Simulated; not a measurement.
Consider interstitial Mg in zinc-blende AlP, charge state +2. The step: a concerted move, in which Al travels most; the atom moves 2.55 Å along (0.03, 0.46, -0.03) of the unit cell; at the end the Mg atom holds a host Al site and a host atom stands off its site; the moving atom starts with neighbours Mg at 2.63; P at 2.29, 3 P at 2.46 Å and ends with 4 Al at 2.91, Al at 2.97; Mg at 2.89; 2 P at 2.35, 2 P at 2.40 Å. A PBE band (plane-wave PAW, a 2×2×2 k-point mesh shifted by half a step, 64 host sites, 32 SCF runs with any check of the saddle's order, static, no finite-size correction) gives a forward barrier of 1.63 eV. The saddle point's order was not checked. The charge state is imposed; whether it is stable for some Fermi level was not computed. Sites that were not tried may lie lower. The start lies 0.32 eV above the lowest site run (PBE).

Single points at the band's start and saddle point can refine it. Rough cost of one point, in units of the band's mean SCF on the same machine:

```json
[
 {"Level": "PBE, a 3×3×3 k-point mesh shifted by half a step", "Cost of one point": "about 3"},
 {"Level": "r2SCAN at 500 eV, a 2×2×2 k-point mesh shifted by half a step", "Cost of one point": "under 2"}
]
```

Q: Which of these move the barrier by more than 0.1 eV, and how far does each move it?

A: PBE, a 3×3×3 k-point mesh shifted by half a step: 0.00 eV; r2SCAN at 500 eV, a 2×2×2 k-point mesh shifted by half a step: +0.14 eV. Each functional is compared with PBE at the same k-points.

The program is a first-principles code.
